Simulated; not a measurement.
A 96-atom cell of Se on the N site in wurtzite GaN, charge +1, off equilibrium (a step of a relaxation). Computed with PBE, PAW (plane waves to 420 eV). 2×2×2 shifted k-points, no spin polarisation. The relaxation began from host sites, with small random moves. Other starts of this defect can end lower.

```
96
Lattice="9.655 0.000 0.000 0.000 11.149 0.000 0.000 0.000 10.486" Properties=species:S:1:pos:R:3 pbc="T T T"
Ga     0.004     1.861     5.234
Ga     0.008     4.085     2.756
Ga     1.903     0.741     2.756
Ga     1.653     4.683     5.265
Se     0.012     1.882     1.952
N      0.001     3.777     4.665
N      1.650     0.902     4.666
N      1.651     4.733     1.968
Ga    -0.007     1.865    10.091
Ga     0.002     3.771     7.785
Ga     1.653     0.901     7.788
Ga     1.616     4.676    10.465
N      0.001     1.860     7.207
N      0.000     3.774     9.757
N      1.646     0.908     9.755
N      1.634     4.667     7.219
Ga     0.004     7.436     5.250
Ga    -0.002     9.281     2.631
Ga     1.647     6.577     2.630
Ga     1.619    10.173     5.269
N      0.005     7.442     1.973
N      0.002     9.290     4.594
N      1.619     6.525     4.598
N      1.657    10.146     1.972
Ga     0.002     7.443    10.486
Ga     0.004     9.283     7.868
Ga     1.618     6.523     7.862
Ga     1.628    10.210    10.466
N      0.002     7.434     7.221
N      0.006     9.300     9.846
N      1.615     6.525     9.834
N      1.618    10.193     7.218
Ga     3.251     1.879     5.267
Ga     3.231     3.729     2.629
Ga     4.835     0.922     2.622
Ga     4.827     4.654     5.250
N      3.268     1.859     1.966
N      3.224     3.720     4.592
N      4.828     0.927     4.592
N      4.832     4.637     1.969
Ga     3.230     1.856    10.462
Ga     3.232     3.725     7.866
Ga     4.832     0.922     7.866
Ga     4.836     4.649    10.485
N      3.242     1.870     7.220
N      3.217     3.721     9.847
N      4.831     0.924     9.835
N      4.831     4.649     7.219
Ga     3.234     7.433     5.253
Ga     3.272     9.237     2.630
Ga     4.831     6.483     2.626
Ga     4.830    10.218     5.248
N      3.253     7.425     1.958
N      3.231     9.283     4.596
N      4.831     6.501     4.595
N      4.835    10.220     1.972
Ga     3.235     7.434    10.477
Ga     3.233     9.283     7.861
Ga     4.831     6.504     7.861
Ga     4.833    10.219    10.481
N      3.227     7.435     7.219
N      3.233     9.289     9.833
N      4.830     6.500     9.832
N      4.830    10.223     7.218
Ga     6.405     1.877     5.266
Ga     6.434     3.730     2.633
Ga     7.774     0.741     2.753
Ga     8.007     4.688     5.269
N      6.403     1.859     1.973
N      6.436     3.721     4.599
N      8.008     0.902     4.667
N      8.015     4.731     1.978
Ga     6.426     1.860    10.474
Ga     6.430     3.724     7.870
Ga     8.007     0.905     7.792
Ga     8.036     4.676    10.472
N      6.419     1.870     7.215
N      6.445     3.717     9.847
N      8.001     0.907     9.757
N      8.025     4.668     7.219
Ga     6.427     7.434     5.250
Ga     6.398     9.240     2.626
Ga     8.016     6.578     2.628
Ga     8.043    10.171     5.269
N      6.409     7.427     1.960
N      6.430     9.286     4.594
N      8.042     6.529     4.596
N      8.007    10.148     1.965
Ga     6.428     7.435    10.478
Ga     6.427     9.284     7.862
Ga     8.041     6.523     7.863
Ga     8.038    10.208    10.462
N      6.433     7.436     7.218
N      6.432     9.289     9.833
N      8.048     6.525     9.837
N      8.044    10.195     7.221
```

Question: Which atoms (counted from 1) feel the largest forces, and how much energy is released by the end of this relaxation?

Answer: 
```json
[
 {"atom": "Ga3", "Fx": "-0.16", "Fy": "0.16", "Fz": "-0.19", "size (eV/Å)": "0.29"},
 {"atom": "Ga76", "Fx": "0.24", "Fy": "-0.15", "Fz": "0.06", "size (eV/Å)": "0.29"},
 {"atom": "Ga67", "Fx": "0.13", "Fy": "0.21", "Fz": "-0.13", "size (eV/Å)": "0.28"},
 {"atom": "Ga11", "Fx": "-0.18", "Fy": "0.16", "Fz": "0.10", "size (eV/Å)": "0.26"},
 {"atom": "Ga34", "Fx": "-0.17", "Fy": "-0.09", "Fz": "-0.17", "size (eV/Å)": "0.26"},
 {"atom": "Ga1", "Fx": "-0.06", "Fy": "0.06", "Fz": "-0.22", "size (eV/Å)": "0.24"},
 {"atom": "Ga41", "Fx": "-0.21", "Fy": "0.04", "Fz": "0.09", "size (eV/Å)": "0.23"},
 {"atom": "Ga18", "Fx": "0.10", "Fy": "0.14", "Fz": "-0.15", "size (eV/Å)": "0.23"},
 {"atom": "Ga42", "Fx": "-0.11", "Fy": "-0.03", "Fz": "0.18", "size (eV/Å)": "0.21"},
 {"atom": "Ga9", "Fx": "0.07", "Fy": "0.01", "Fz": "-0.20", "size (eV/Å)": "0.21"},
 {"atom": "Ga12", "Fx": "-0.10", "Fy": "-0.17", "Fz": "0.07", "size (eV/Å)": "0.21"},
 {"atom": "Ga66", "Fx": "0.16", "Fy": "-0.08", "Fz": "-0.09", "size (eV/Å)": "0.20"},
 {"atom": "Ga10", "Fx": "0.01", "Fy": "-0.16", "Fz": "0.12", "size (eV/Å)": "0.20"},
 {"atom": "Ga68", "Fx": "0.13", "Fy": "-0.14", "Fz": "-0.05", "size (eV/Å)": "0.20"},
 {"atom": "Ga73", "Fx": "0.19", "Fy": "-0.05", "Fz": "0.02", "size (eV/Å)": "0.19"},
 {"atom": "Ga50", "Fx": "-0.11", "Fy": "0.09", "Fz": "-0.13", "size (eV/Å)": "0.19"},
 {"atom": "Se5", "Fx": "-0.04", "Fy": "-0.15", "Fz": "0.11", "size (eV/Å)": "0.19"},
 {"atom": "Ga19", "Fx": "-0.08", "Fy": "-0.10", "Fz": "-0.13", "size (eV/Å)": "0.18"},
 {"atom": "Ga4", "Fx": "-0.15", "Fy": "-0.10", "Fz": "0.02", "size (eV/Å)": "0.18"},
 {"atom": "Ga28", "Fx": "-0.06", "Fy": "0.14", "Fz": "0.08", "size (eV/Å)": "0.18"},
 {"atom": "Ga92", "Fx": "0.05", "Fy": "0.15", "Fz": "0.06", "size (eV/Å)": "0.17"},
 {"atom": "Ga75", "Fx": "0.14", "Fy": "0.10", "Fz": "0.02", "size (eV/Å)": "0.17"},
 {"atom": "Ga83", "Fx": "0.11", "Fy": "-0.10", "Fz": "-0.09", "size (eV/Å)": "0.17"}
]
```
Relaxation lowers the energy by 0.048 eV.
